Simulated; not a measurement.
## How the band gap of ScOCl (P4/nmm, No. 129, 6 atoms in the cell; start mp-989195) moves with the method

No measured value is used here.

```tsv
level (code)	value (eV)
LDA	3.78 (indirect)
PBEsol	3.90 (indirect)
r²SCAN	4.43 (indirect)
HSE06	[?]
PBE0	6.38 (indirect)
r²SCAN0	[?]
```

Task: What belongs in the gaps?

Result: 
- HSE06, value (eV): 5.62 (indirect)
- r²SCAN0, value (eV): 6.71 (indirect)

Computed values are for a static lattice.  Values are at the PBE-D3(BJ) cell. Cutoffs and k meshes differ between the levels. The program's density-functional and Hartree–Fock values are scalar-relativistic unless marked +SOC, with PAW data made under PBE.

A start named mp-… is a Materials Project structure, which need not be a measured phase.
